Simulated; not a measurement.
Consider CaO in the rock salt structure (space group Fm-3m, No. 225; a = 4.7671 Å).

Level of theory: PBEsol, no spin-orbit coupling.

Strains are applied to the cell and any free atomic positions relax.

One change was made to it. Results:

The hole mass (degenerate bands, along [100]) changes from 0.34, 2.8, 2.8 mₑ (at Γ) to 0.33, 2.7, 2.7 mₑ (at Γ); the mean gap deformation potential ΔEg/Δln V amounts to +0.7 eV; the smallest direct gap drops by 0.083 eV to 3.83 eV.

Question: Which change produced these results?
A) isotropic strain −2.50 %
B) isotropic strain +2.50 %
C) isotropic strain −0.50 %

Answer: A, isotropic strain −2.50 %. For comparison, the hole mass in the other runs: isotropic strain −0.50 % gives 0.34, 2.8, 2.8 mₑ (at Γ); isotropic strain +2.50 % gives 0.35, 2.8, 2.8 mₑ (at Γ).

Masses are band curvatures over ±0.01 Å⁻¹ around the edge. Whether these cells are dynamically stable was not tested.
